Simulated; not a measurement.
Starting structure for the (100) surface of silicon, 2 pairs of surface atoms bonded, B on one of 4 atoms under the surface, H on every dangling bond (bottom of the slab: built like the top, H on every dangling bond, free).

```xyz
48
Lattice="7.7357 0.0000 0.0000 0.0000 7.7357 0.0000 0.0000 0.0000 31.5000" Properties=species:S:1:pos:R:3 pbc="T T T"
Si     0.0000     0.7795     9.5963
Si     0.0000     3.0883     9.5963
Si     3.8679     0.7795     9.5963
Si     3.8679     3.0883     9.5963
Si     1.9339     3.8679    10.9638
Si     1.9339     0.0000    10.9638
Si     5.8018     3.8679    10.9638
Si     5.8018     0.0000    10.9638
Si     1.9339     1.9339    12.3312
Si     1.9339     5.8018    12.3312
Si     5.8018     1.9339    12.3312
Si     5.8018     5.8018    12.3312
Si     3.8679     5.8018    13.6987
Si     3.8679     1.9339    13.6987
Si     0.0000     5.8018    13.6987
Si     0.0000     1.9339    13.6987
Si     3.8679     3.8679    15.0662
Si     3.8679     0.0000    15.0662
Si     0.0000     3.8679    15.0662
Si     0.0000     0.0000    15.0662
Si     5.8018     0.0000    16.4338
Si     5.8018     3.8679    16.4338
Si     1.9339     0.0000    16.4338
Si     1.9339     3.8679    16.4338
Si     5.8018     5.8018    17.8013
Si     5.8018     1.9339    17.8013
Si     1.9339     5.8018    17.8013
Si     1.9339     1.9339    17.8013
Si     0.0000     1.9339    19.1688
Si     0.0000     5.8018    19.1688
Si     3.8679     1.9339    19.1688
Si     3.8679     5.8018    19.1688
B      0.0000     0.0000    20.5362
Si     0.0000     3.8679    20.5362
Si     3.8679     0.0000    20.5362
Si     3.8679     3.8679    20.5362
Si     1.9339     3.0883    21.9037
Si     1.9339     0.7795    21.9037
Si     5.8018     3.0883    21.9037
Si     5.8018     0.7795    21.9037
H      0.0000     0.3708     8.1738
H      0.0000     3.4971     8.1738
H      3.8679     0.3708     8.1738
H      3.8679     3.4971     8.1738
H      1.9339     3.4971    23.3262
H      1.9339     0.3708    23.3262
H      5.8018     3.4971    23.3262
H      5.8018     0.3708    23.3262
```

The numbers are results of PBE (plane waves to 420 eV, PAW), not measurements.

Set-up: 48 atoms, 15.2 Å thick at the start with caps and adatoms; mesh 4x4x1; 0.025 eV smearing; dipole correction on; 8 atoms held, the rest relaxed; held to the start's symmetry, so lower structures may exist; spin-polarised, no spin-orbit, no U. Held atoms (counted from 1): 17, 18, 19, 20, 21, 22, 23, 24.

Problem. Which atoms move most when this structure relaxes, how far, and what energy is gained?

Solution. the energy falls by 3.27 eV. It is one candidate, not shown to be the stable structure of the face. Moves over a fifth of the largest (Å, atoms counted from 1):

```csv
atom,Δx,Δy,Δz
H46,-0.28,-0.29,-0.43
H48,0.28,-0.29,-0.43
Si38,-0.24,-0.15,-0.41
Si40,0.24,-0.15,-0.41
Si30,0.00,0.24,0.19
B33,0.00,0.16,-0.19
Si37,-0.05,-0.04,-0.23
Si39,0.05,-0.04,-0.23
H41,0.00,-0.18,0.16
H43,0.00,-0.18,0.16
H42,0.00,0.17,0.16
H44,0.00,0.18,0.15
H45,-0.01,0.03,-0.22
H47,0.01,0.03,-0.22
Si31,0.00,-0.04,-0.15
Si36,0.00,-0.16,-0.03
Si1,0.00,-0.05,0.14
Si2,0.00,0.05,0.14
Si3,0.00,-0.05,0.14
Si4,0.00,0.05,0.14
Si29,0.00,-0.11,-0.04
```

Path of the relaxation:

| step | E − E_final (eV) | largest force component (eV/Å) |
|---|---|---|
| 1 | 3.270 | 1.919 |
| 2 | 0.927 | 0.974 |
| 3 | 0.184 | 0.341 |
| 4 | 0.027 | 0.147 |
| 5 | 0.002 | 0.068 |
| 6 | 0.001 | 0.031 |
| 7 | 0.000 | 0.015 |
